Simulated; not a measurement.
wurtzite ZnO, (0001) cell, strained to ZnO +1.0% (held in plane at the lattice of ZnO strained by +1 %): strain +1.00 and +1.00 % in plane, -0.94 % along the normal after relaxing.

```xyz
4
Lattice="3.3123 0.0000 0.0000 -1.6561 2.8685 0.0000 0.0000 0.0000 5.2442" Properties=species:S:1:pos:R:3 pbc="T T T"
Zn     0.0000     1.9123    -0.0203
O      0.0000     1.9123     1.9921
Zn     1.6561     0.9562     2.6018
O      1.6561     0.9562     4.6143
```

Values marked by level come from PBE (plane waves to 420 eV, PAW); r2SCAN (plane waves to 500 eV, PAW); PBE with spin-orbit coupling (plane waves to 420 eV, PAW); HSE06 (plane waves to 420 eV, PAW); HSE06 with spin-orbit coupling (plane waves to 420 eV, PAW). Geometries and values that name no level are of the first. Values not marked SOC have no spin–orbit coupling; PBE gaps are too small against experiment. Its k-point mesh 12×12×6, Fermi–Dirac width 0.01 eV. HSE06 ran on meshes of its own (9×9×4, 6×6×3); its edges and gaps are taken over the mesh and over extra points off it, mostly where PBE has its edges.

All levels ran on one geometry.

| level | mesh | gap (eV) | valence edge over the mean potential (eV) | conduction edge (eV) |
|---|---|---|---|---|
| PBE | 12×12×6 | 0.75 | 2.94 | 3.70 |
| r2SCAN | 12×12×6 | 1.18 | 2.57 | 3.75 |
| HSE06 | 9×9×4 | 2.42 | 1.69 | 4.12 |
| PBE+SOC | 12×12×6 | 0.73 | 2.96 | 3.70 |
| HSE06+SOC | 6×6×3 | 2.42 | 1.70 | 4.12 |
